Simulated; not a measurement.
Start of a relaxation of a free triangular strip chain of Zr atoms:

```
CELL_PARAMETERS angstrom
     13.50000     0.00000     0.00000
      0.00000    11.00000     0.00000
      0.00000     0.00000     2.80800
ATOMIC_POSITIONS crystal
  Zr 0.41333 0.50000 0.00000
  Zr 0.58667 0.50000 0.50000
```
Starting moments (μB, in the order of the record's atoms Zr Zr): 1.0 1.0.

All values below come from PBE (plane waves to 420 eV, PAW). Mesh 1×1×108. Collinear spin, started with parallel moments. Isolated but for its images some 11 Å away. A hypothetical model. Fermi–Dirac width 0.02 eV. Atoms and the period are free.

Problem. What does it relax into, and how much energy is released?

Solution. The free energy falls by 0.005 eV a period.

```
CELL_PARAMETERS angstrom
     13.50000     0.00000     0.00000
      0.00000    11.00000     0.00000
      0.00000     0.00000     2.84459
ATOMIC_POSITIONS crystal
  Zr 0.41384 0.50000 0.00000
  Zr 0.58616 0.50000 0.50000
```
